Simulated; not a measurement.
We consider NiAs-type CoSb, described by rVV10 (PAW).

Numerical settings: plane-wave cutoff 520 eV, 18×18×12 k mesh (along the axes of the cell as run), Fermi–Dirac smearing 0.05 eV, no spin polarisation, scalar-relativistic PAW data made under PBE.

Cell (relaxed at this level):

```cif
data_Co2Sb2
_chemical_formula_sum 'Co2 Sb2'
_space_group_name_H-M_alt 'P63/mmc'
_space_group_IT_number 194
_space_group_name_Hall '-P 6c 2c'
_cell_length_a 3.91776
_cell_length_b 3.91776
_cell_length_c 5.24005
_cell_angle_alpha 90.000
_cell_angle_beta 90.000
_cell_angle_gamma 120.000
loop_
_atom_site_label
_atom_site_type_symbol
_atom_site_symmetry_multiplicity
_atom_site_Wyckoff_symbol
_atom_site_fract_x
_atom_site_fract_y
_atom_site_fract_z
_atom_site_occupancy
Co1 Co 2 a 0.00000 0.00000 0.00000 1
Sb1 Sb 2 c 0.33333 0.66667 0.25000 1
```

**Question.** Estimate the bulk modulus B0 and pressure derivative B′ of the bulk modulus that the calculation returns.

**Answer.** 
- bulk modulus B0 = 123 GPa
- pressure derivative B′ of the bulk modulus = 4.9

The run finds no gap.

Note: the bulk modulus comes from volumes at which shape and atoms were relaxed.

Spin–orbit coupling is not included.

The program is a code for electronic structure.
